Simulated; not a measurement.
Take MnSi (space group P2_13, No. 198; a = 4.518 Å; ferromagnetic) as the base. Axes: x, y, z lie along the cube axes.

(Cell as relaxed with PBE.)

Levels (PAW, earlier PAW set): PBE (420 eV, without spin-orbit coupling); r2SCAN (500 eV, without spin-orbit coupling).

Each level relaxes its own structure.

| base | PBE | r2SCAN |
|---|---|---|
| volume per atom | 11.53 Å³ | 11.85 Å³ |
| lattice parameter a | 4.518 Å | 4.560 Å |
| band gap | zero | zero |
| largest site moment | 0.98 μB | 2.19 μB |

It is then changed as follows: biaxial strain +1.90 %, plane normal [001], relaxed out of plane (Cartesian); in-plane vectors clamped, the third vector and the atoms free.

```tsv
quantity	PBE	r2SCAN
pressure (mean of the normal stresses, compression positive)	-5.1 GPa	…
volume per atom	11.85 Å³	…
```

Problem. Predict the r2SCAN column.

Solution. 
- pressure (mean of the normal stresses, compression positive), r2SCAN: -4.5 GPa
- volume per atom, r2SCAN: 12.18 Å³

PBE's pressure lies 0.6 GPa below r2SCAN's; PBE's volume per atom lies 0.338 Å³ below r2SCAN's (2.8 %). Neither level is exact; r2SCAN is the comparison here, not a measurement.

The magnetic state is the one reached from the starting moments; the real material's order can differ, and small cells can't hold many antiferromagnetic ones. Stability against distortions was not tested.
